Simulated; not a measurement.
## A computed series for ZnInGaO4: carrier doping

Start from ZnInGaO$_{4}$ (space group R3m, No. 160; a = 3.3560 Å, c = 26.1115 Å (hexagonal axes)). This is an ordered model, with Ga and Zn in separate layers; in the real crystal they share their sites at random.

Carriers are added at fixed cell with a uniform background; the Fermi–Dirac width is that of 300 K.

Method: DFT with PBE, PAW potentials and a 420 eV plane-wave cutoff, no spin polarisation (so magnetism from the holes was not tried) and no spin-orbit coupling.

Notes on the quantities. Fermi level from band edge: Fermi level relative to the doped band's edge (positive inside the band; to 0.05 eV).

```csv
case,largest internal atomic displacement,Fermi level from band edge,gap between the host's bands
undoped,–,–,1.11 eV
electrons 2.0×10^21 cm⁻³,–,+1.65 eV,1.08 eV
electrons 1.0×10^22 cm⁻³,0.043 Å,+3.25 eV,0.95 eV
holes 2.0×10^21 cm⁻³,[?],[?],[?]
holes 1.0×10^22 cm⁻³,0.128 Å,+0.10 eV,1.61 eV
holes 2.0×10^22 cm⁻³,0.245 Å,+0.15 eV,1.92 eV
```

**Question.** Complete the table.

**Answer.** 
- holes 2.0×10^21 cm⁻³, largest internal atomic displacement: 0.032 Å
- holes 2.0×10^21 cm⁻³, Fermi level from band edge: +0.05 eV
- holes 2.0×10^21 cm⁻³, gap between the host's bands: 1.31 eV

Charged cell with a jellium background: band edges are those of the host's band count, energies are not comparable with the neutral cell, and many-body gap narrowing is missing. No phonon test of stability was made.
